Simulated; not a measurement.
YNbN3, response to strain

The reference is a hypothetical YNbN$_{3}$ crystal, made by putting these elements on the sites of a known structure type (space group R3c, No. 161; weakly magnetic (sensitive to the mesh)).

```
CELL_PARAMETERS angstrom
      2.79309     1.61259     4.68159
     -2.79309     1.61259     4.68159
      0.00000    -3.22518     4.68159
ATOMIC_POSITIONS crystal
  Y  0.27190 0.27190 0.27190
  Y  0.77190 0.77190 0.77190
  Nb 0.50324 0.50324 0.50324
  Nb 0.00324 0.00324 0.00324
  N  0.15038 0.72335 0.33281
  N  0.72335 0.33281 0.15038
  N  0.33281 0.15038 0.72335
  N  0.83281 0.22335 0.65038
  N  0.65038 0.83281 0.22335
  N  0.22335 0.65038 0.83281
```

Cartesian axes are those of the cell as printed.

Strains are applied to the cell and any free atomic positions relax; under biaxial strain the out-of-plane vector relaxes too.

Level of theory: PBEsol (PAW, no spin-orbit coupling).

Notes on the quantities. pressure: mean of the normal stresses, compression positive; energy relative to the base: free energy F.

```json
[
 {"variant": "base", "pressure": "0.0 GPa", "energy relative to the base": "0 meV/atom", "space group": "R3c (No. 161)"},
 {"variant": "biaxial strain −4.24 %, plane normal [001], relaxed out of plane", "pressure": "10.4 GPa", "energy relative to the base": "+51 meV/atom", "space group": "R3c (No. 161)"},
 {"variant": "biaxial strain +1.00 %, plane normal [001], relaxed out of plane", "pressure": "-2.2 GPa", "energy relative to the base": "+2.6 meV/atom", "space group": "R3c (No. 161)"},
 {"variant": "uniaxial strain ε_yy = −2.73 %", "pressure": "6.1 GPa", "energy relative to the base": "+9.7 meV/atom", "space group": "Cc (No. 9)"},
 {"variant": "uniaxial strain ε_zz = −1.37 %", "pressure": "2.0 GPa", "energy relative to the base": "+1.4 meV/atom", "space group": "R3c (No. 161)"}
]
```

The magnetic state is the one reached from the starting moments; the real material's order can differ, and small cells can't hold many antiferromagnetic ones. Without a gap, meshes like the base's 10×10×10 leave anisotropic stresses uncertain by several tenths of a GPa, and small strain energies with them. No phonon test of stability was made.
